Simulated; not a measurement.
Starting structure for a constructed model of the (100) surface of fcc Ag, a layer of W in place of the second plane (bottom of the slab: a bare face, its two planes held).

```
CELL_PARAMETERS angstrom
      2.93338     0.00000     0.00000
      0.00000     2.93338     0.00000
      0.00000     0.00000    27.00000
ATOMIC_POSITIONS crystal
  Ag 0.50000 0.50000 0.30417
  Ag 0.00000 0.00000 0.38099
  Ag 0.50000 0.50000 0.45781
  Ag 0.00000 0.00000 0.53463
  W  0.50000 0.50000 0.61523
  Ag 0.00000 0.00000 0.69583
```

Method: PBE (plane waves to 420 eV, PAW).

Model: 6-atom slab, 10.6 Å thick at the start, 13x13x1 mesh, Fermi-Dirac 0.1 eV, dipole correction, 2 atoms held, the rest relaxed; symmetry of the start imposed; no spin, no spin-orbit, no U. Held atoms (counted from 1): 1, 2.

Question: Which atoms move most when this structure relaxes, how far, and what energy is gained?

Answer: the energy falls by 0.14 eV. It is one candidate, not shown to be the stable structure of the face. Moves over a fifth of the largest (Å, atoms counted from 1):

```csv
atom,Δx,Δy,Δz
Ag6,0.00,0.00,-0.32
W5,0.00,0.00,-0.10
```

Path of the relaxation:

```tsv
step	E − E_final (eV)	largest force component (eV/Å)
1	0.135	0.816
2	0.009	0.097
3	0.000	0.063
4	0.000	0.003
```
